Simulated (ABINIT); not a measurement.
ABINIT run on K (Im-3m, 1 atom in the cell): self-consistent single point.

Level of theory: PBEsol, norm-conserving pseudopotentials (PseudoDojo nc-sr-04 PBEsol standard) (plane waves; ABINIT).

```
K
1.0
   -2.75880     2.75880     2.75880
    2.75880    -2.75880     2.75880
    2.75880     2.75880    -2.75880
K
1
Direct
  0.00000   0.00000   0.00000
```

Reference input (self-consistent single point, DFT, PBE, plane waves, norm-conserving pseudopotentials (PseudoDojo nc-sr-05 PBE standard)): pseudos = [K.upf]; ecut = 37 Ha; ixc = 11; occopt = 7; tsmear = 0.00367493 Ha; ngkpt = 11 11 11; nshiftk = 1; shiftk = 0 0 0; potentials = PseudoDojo nc-sr-05 PBE standard; nband = 10; kptopt = 1; nstep = 100. This run's input differs from it in these lines:

```diff
@@ -1,2 +1,2 @@
-# K, PseudoDojo nc-sr-05 PBE standard
+# K, PseudoDojo nc-sr-04 PBEsol standard
 pp_dirpath "./"
@@ -16,3 +16,3 @@
 ecut 37
-ixc 11
+ixc -116133
 occopt 7
```

Its files differ too (potentials: PseudoDojo nc-sr-05 PBE standard → PseudoDojo nc-sr-04 PBEsol standard).

Log, with long lists cut:

```
--- !BeginCycle
solver: {iscf: 7, nstep: 100, nline: 4, wfoptalg: 0, }
tolerances: {tolvrs: 1.00E-12, }
...

     iter   Etot(hartree)      deltaE(h)  residm     vres2
 ETOT  1  -29.988880855301    -2.999E+01 4.067E-02 1.200E+00
 ETOT  2  -29.996116355462    -7.236E-03 9.124E-03 2.612E-01
 ETOT  3  -29.996149284495    -3.293E-05 1.855E-03 4.333E-03
 ETOT  4  -29.996150116513    -8.320E-07 2.123E-03 8.947E-05
 ETOT  5  -29.996150120001    -3.489E-09 4.278E-04 2.898E-06
 ETOT  6  -29.996150120114    -1.129E-10 8.214E-04 8.696E-08
 ETOT  7  -29.996150120126    -1.138E-11 1.715E-04 2.983E-09
 ETOT  8  -29.996150120125     3.908E-13 3.463E-04 1.112E-09
 ETOT  9  -29.996150120125     4.832E-13 8.692E-05 8.458E-12
 ETOT 10  -29.996150120127    -2.274E-12 1.599E-04 1.836E-14
 At SCF step   10       vres2   =  1.84E-14 < tolvrs=  1.00E-12 =>converged.

 Cartesian components of stress tensor (hartree/bohr^3)
  sigma(1 1)=  1.57732006E-05  sigma(3 2)=  0.00000000E+00
  sigma(2 2)=  1.57732006E-05  sigma(3 1)=  0.00000000E+00
  sigma(3 3)=  1.57732006E-05  sigma(2 1)=  0.00000000E+00

 ----iterations are completed or convergence reached----

 reduced coordinates (array xred) for    1 atoms
       0.000000000000      0.000000000000      0.000000000000
 cartesian forces (eV/Angstrom) at end:
    1     -0.00000000000000    -0.00000000000000    -0.00000000000000
 frms,max,avg= 0.0000000E+00 0.0000000E+00   0.000E+00  0.000E+00  0.000E+00 e/A
 length scales=  9.029816494800  9.029816494800  9.029816494800 bohr
              =  4.778373086798  4.778373086798  4.778373086798 angstroms
   [... lines left out ...]
 Fermi (or HOMO) energy (eV) =   0.87894   Average Vxc (eV)=  -5.41617
   [... lines left out ...]
total_energy        : -2.99961501201269E+01
total_energy_eV     : -8.16236755240959E+02
band_energy         : -5.55025357527344E+00
...

-Cartesian components of stress tensor (GPa)         [Pressure= -4.6406E-01 GPa]
- sigma(1 1)=  4.64063506E-01  sigma(3 2)=  0.00000000E+00
- sigma(2 2)=  4.64063506E-01  sigma(3 1)=  0.00000000E+00
- sigma(3 3)=  4.64063506E-01  sigma(2 1)=  0.00000000E+00

 Calculation completed.
```

The run converged in 10 iterations. Against the reference run the pressure goes from -0.37 to -0.46 GPa: the cell is stretched at both levels, and more so under PBEsol. For a metal as soft as potassium this is a noticeable shift.

The starting cell comes from a database of computed structures (which also holds hypothetical and non-ambient phases and stackings), without a prior relaxation at this level. Its lattice was rescaled by a random factor within 2.5 % of one.

Cost on one core of a shared machine: roughly 4 min.
